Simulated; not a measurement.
For CsCl-type FeAl, PBE-D3(BJ) (plane waves, PAW) gives:

```
Property                    Result
------------------  --------------
lattice constant a         2.841 Å
formation enthalpy  -0.357 eV/atom
```

**Question.** What does r²SCAN (plane waves, PAW) give for the same quantities?

**Answer.** 
- lattice constant a: 2.843 Å (hardly moves)
- formation enthalpy: -0.069 eV/atom (moves by +0.288 eV/atom)

For comparison: lattice constant a 2.910 Å (measured, room temperature, no zero-point or thermal correction; as tabulated in Liu et al. (2023), doi:10.1107/s2414314623010659); formation enthalpy -0.260 eV/atom (measured, 298 K, copied from a table, unchecked, no zero-point or thermal correction; as tabulated in Wang et al. (2021), doi:10.1038/s41598-021-94550-5).

Changes are worked out from the printed values.

Unless a cell is named, each level is at its own relaxed cell (PBE-D3(BJ) 11.46, r²SCAN 11.49 Å³/atom).

FeAl itself was run without spin with both PBE-D3(BJ) and r²SCAN. Such functionals tend to favour a ferromagnetic state for ordered FeAl, which wasn't tried here. A lower magnetic state would make the formation enthalpy more negative, so the values above belong to non-magnetic FeAl and needn't be each functional's ground state.

The program's density-functional and Hartree–Fock values are scalar-relativistic unless marked +SOC, with PAW data made under PBE.
